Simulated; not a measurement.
Take Cu in the fcc (Cu type) structure (space group Fm-3m, No. 225; a = 3.564 Å) as the base. Axes: x, y, z lie along the cube axes.

The values are results of PBEsol/PAW, no spin-orbit coupling, not measurements.

Strains are applied to the cell and any free atomic positions relax; under biaxial strain the out-of-plane vector relaxes too.

One change was made to it. Results:

| quantity | base | after |
|---|---|---|
| shortest interatomic distance | 2.520 Å | 2.495 Å |
| pressure (mean of the normal stresses, compression positive) | 0.0 GPa | 1.1 GPa |
| energy relative to the base (free energy F) | 0 meV/atom | +1.2 meV/atom |

Q: What was done to the base?
A) biaxial strain −1.00 %, plane normal [001], relaxed out of plane
B) biaxial strain −3.29 %, plane normal [111], relaxed out of plane
C) uniaxial strain ε_zz = −2.20 %
D) tensor shear ε_xy = +2.89 %

A: A, biaxial strain −1.00 %, plane normal [001], relaxed out of plane. For comparison, the energy relative to the base in the other runs: uniaxial strain ε_zz = −2.20 % gives +3.8 meV/atom; tensor shear ε_xy = +2.89 % gives +12 meV/atom; biaxial strain −3.29 %, plane normal [111], relaxed out of plane gives +29 meV/atom.

Without a gap, meshes like the base's 22×22×22 leave anisotropic stresses uncertain by several tenths of a GPa, and small strain energies with them. Whether these cells are dynamically stable was not tested. All final runs are without spin polarisation.
